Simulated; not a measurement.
## Cs2NaBiF6: response to strain

Start from Cs2NaBiF6 (space group Fm-3m, No. 225).

```xyz
10
Lattice="0.0000 4.6761 4.6761 4.6761 0.0000 4.6761 4.6761 4.6761 0.0000" Properties=species:S:1:pos:R:3 pbc="T T T"
Cs     2.3381     2.3381     2.3381
Cs     7.0142     7.0142     7.0142
Na     4.6761     4.6761     4.6761
Bi     0.0000     0.0000     0.0000
F      4.6761     4.6761     2.2893
F      4.6761     4.6761     7.0629
F      2.2893     4.6761     4.6761
F      7.0629     4.6761     4.6761
F      4.6761     2.2893     4.6761
F      4.6761     7.0629     4.6761
```

Cartesian axes are those of the cell as printed.

Strains are applied to the cell and any free atomic positions relax; under biaxial strain the out-of-plane vector relaxes too.

Level of theory: PBE (plane waves to 420 eV, PAW, no SOC), earlier PAW set.

Notes on the quantities. pressure: mean of the normal stresses, compression positive; energy relative to the base: free energy F.

| case | pressure | band gap | gap character | energy relative to the base |
|---|---|---|---|---|
| base | 0.01 GPa | 5.04 eV | – | 0 meV/atom |
| biaxial strain −1.05 %, plane normal [110], relaxed out of plane | 0.40 GPa | 5.01 eV | indirect, W → Σ₀–Γ (67 % along) | +0.8 meV/atom |
| biaxial strain +3.55 %, plane normal [111], relaxed out of plane | -1.13 GPa | 4.85 eV | indirect, H₀ → k = (0, 0, 0.167) in the run's primitive reciprocal basis | +8.0 meV/atom |
| uniaxial strain ε_xx = +4.33 % | -0.97 GPa | 4.99 eV | indirect, P → N–Γ (50 % along) | +4.5 meV/atom |
| uniaxial strain ε_yy = +0.46 % | -0.12 GPa | 5.04 eV | indirect, P → N–Γ (50 % along) | +0.1 meV/atom |

Spin-orbit coupling, missing from the scalar runs, can matter with Bi. No phonon test of stability was made. k-point labels follow each cell's own Brillouin zone.

The program is a quantum-chemistry and plane-wave code.
